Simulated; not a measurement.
# Unnamed-code run on Ge (Fd-3m, 2 atoms in the cell): self-consistent single point

Method: PBE, PAW files (plane waves; the unnamed code).

Input:

Unnamed-code input:
```yaml
# Ge
crystal:
  lattice:
    - [0.000000, 2.854450, 2.854450]
    - [2.854450, 0.000000, 2.854450]
    - [2.854450, 2.854450, 0.000000]
  atoms:
    - { symbol: Ge, position_ang: [2.854450, 2.854450, 2.854450] }
    - { symbol: Ge, position_ang: [4.281675, 4.281675, 4.281675] }
basis:
  ecutwfc: 420.0
kpoints:
  mp_grid:
    grid: [13, 13, 13]
hamiltonian:
  xc: pbe
  pseudopotentials:
    paw: { folder: ./paw }
    kind: paw
scf:
  occupations:
    method: fermi_dirac
    width: 0.05
output:
  forces: true
  eigenvalues: true
  stress: true
```

The program printed (abridged):

```
WARN dft: RAYON_NUM_THREADS=1 ignored (pool sized by the plan → 1); use --threads N
Pseudopotentials: kind: paw
Pseudopotential: Ge, paw, valence charge 14
Crystal: 2 atoms, lattice volume = 46.515 Å³
Basis set: ecut = 420 eV, 941 PW (Γ), exchange–correlation on 54×54×54 points (8 copies of the dense FFT grid, shifted against one another)
Bands: 18, of which v1, the nominal top of the filled ones, is band 14 counted from 1 (13 counted from 0)
Symmetry: 48 space group operations
Space group: Fd-3m (ITA 227), of the structure as read, at distance tolerance 3.6e-5 Å
k-points: 84 of 2197
Initial density: superposition of atomic densities (chi_scale 0.1, normalization cell)
Initial wavefunctions: pseudopotential atomic-orbital guess
Eigensolver: davidson
Functional: x = pbe(κ = 0.804, μ = 0.2195149727645171), c = pbe(β = 0.06672455060314922)
SCF iter   1: F=—  HF=-8590.004583 eV  |F-HF|=—  |Δ(HF+E_count)|=         —  Δρ=3.44e-2  dr2=4.37e-1  ethr=3.10e-3  ⟨swp⟩=5.8  Hψ=6980  notcnv=0
all-band conjugate gradients solve this SCF's bands
preconditioner: auto → none
SCF iter   2: F=—  HF=-8589.972698 eV  |F-HF|=—  |Δ(HF+E_count)|=   3.19e-2  Δρ=1.69e-2  dr2=8.90e-2  ethr=1.56e-3  ⟨swp⟩=2.0  Hψ=2445  notcnv=0
SCF iter   3: F=—  HF=-8589.973823 eV  |F-HF|=—  |Δ(HF+E_count)|=   1.12e-3  Δρ=1.75e-3  dr2=4.20e-4  ethr=3.18e-4  ⟨swp⟩=2.9  Hψ=2145  notcnv=0
SCF iter   4: F=—  HF=-8589.973952 eV  |F-HF|=—  |Δ(HF+E_count)|=   1.29e-4  Δρ=4.20e-4  dr2=6.80e-5  ethr=1.50e-6  ⟨swp⟩=2.0  Hψ=2690  notcnv=0
SCF iter   5: F=—  HF=-8589.973804 eV  |F-HF|=—  |Δ(HF+E_count)|=   1.47e-4  Δρ=7.80e-5  dr2=1.77e-6  ethr=2.43e-7  ⟨swp⟩=2.0  Hψ=2691  notcnv=0
SCF iter   6: F=—  HF=-8589.973804 eV  |F-HF|=—  |Δ(HF+E_count)|=   4.25e-7  Δρ=3.05e-5  dr2=2.55e-7  ethr=3.57e-10  ⟨swp⟩=6.9  Hψ=7230  notcnv=0
SCF iter   7: F=-8589.973803 eV  HF=-8589.973803 eV  |F-HF|=1.14e-8  |Δ(HF+E_count)|=   1.40e-7  Δρ=4.59e-6  dr2=6.14e-9  ethr=3.57e-10  ⟨swp⟩=5.0  Hψ=6735  notcnv=0
SCF 1 converged in 7 iterations: F = -8589.973803 eV  dr2 = 6.14e-9
SCF converged after 7 iterations
Free energy (F): -8589.973803 eV
Harris-Foulkes:  -8589.973803 eV  (|F-HF|=1.14e-8)
Internal energy: -8589.973300 eV  (E = F + TS)
E sigma→0 (E₀):  -8589.973552 eV
Entropy (-TS):   -0.000503 eV (-0.252 meV/atom)
Fermi energy:    8.213645 eV
--- Per-component energies (eV) ---
  E_band       = -308.090826
  E_kinetic    = 185.119365
  E_local      = -4539.268563  (includes V_loc(G=0)·N_el)
  E_nonlocal   = 434.982945
  E_hartree    = 2161.599086
  E_xc         = -143.076993
  E_vxc        = -129.885902  (∫ρ·V_xc dr)
  E_paw        = -4026.237411  (= ΣΔE_a)
  E_vpaw       = -582.230096  (= ΣTr[D̂ρ^β])
  E_aug_tail   = 0.000019  (compensation charges beyond the density's cutoff)
  E_ewald      = -2663.091750
  E_smearing   = -0.000503  (= −TS)
  E_closure    = 0.000000  (closes the sum)
  Σ components = -8589.973803   (vs F -8589.973803, Δ=0.00e0)
--- Forces (eV/Å), atoms counted from 1 ---
  atom   1  Ge    -0.00000000     0.00000000    -0.00000000
  atom   2  Ge     0.00000000     0.00000000    -0.00000000
  max |Σ_I F_I| component: 1.73e-17 eV/Å
--- Stress (GPa, compression-positive) ---
        1.746664       0.000000       0.000000
        0.000000       1.746664       0.000000
        0.000000      -0.000000       1.746664
  P = ⅓ Tr σ = 1.7467 GPa (17.467 kbar)
  The stress holds the Pulay correction. Without it, at fixed plane waves, as pw.x and ABINIT print it: P = 1.7191 GPa
--- Band table (eV; the first three rows and the last of 84) ---
  k-point 0: bands = ["-16.5852", "-16.5852", "-16.5852", "-16.5520", "-16.5520", "-16.3545", "-16.3545", "-16.3545", "-16.3442", "-16.3442", "-4.3770", "7.9765", "8.1920", "8.1920", "8.1920", "10.7297", "10.7297", "10.7297"]
  k-point 1: bands = ["-16.5887", "-16.5887", "-16.5843", "-16.5473", "-16.5473", "-16.3607", "-16.3607", "-16.3556", "-16.3386", "-16.3386", "-4.3065", "6.7077", "8.0532", "8.0532", "8.9865", "10.9158", "10.9158", "11.0329"]
  k-point 2: bands = ["-16.5953", "-16.5953", "-16.5817", "-16.5375", "-16.5375", "-16.3700", "-16.3700", "-16.3585", "-16.3312", "-16.3312", "-4.0973", "5.2499", "7.7444", "7.7444", "9.0734", "11.3286", "11.3286", "12.0299"]
  k-point 83: bands = ["-16.6308", "-16.6277", "-16.5094", "-16.4859", "-16.4626", "-16.4419", "-16.4328", "-16.4125", "-16.2951", "-16.2922", "-0.8739", "-0.1367", "4.2439", "4.6848", "12.0898", "12.1398", "12.6807", "13.7840"]
```

The run converged in 7 iterations.

The starting cell comes from a database of computed structures (which also holds hypothetical and non-ambient phases and stackings), without a prior relaxation at this level. Its lattice was rescaled by a random factor within 2.5 % of one. The unnamed code's pressure includes its estimate of the finite-basis (Pulay) stress.
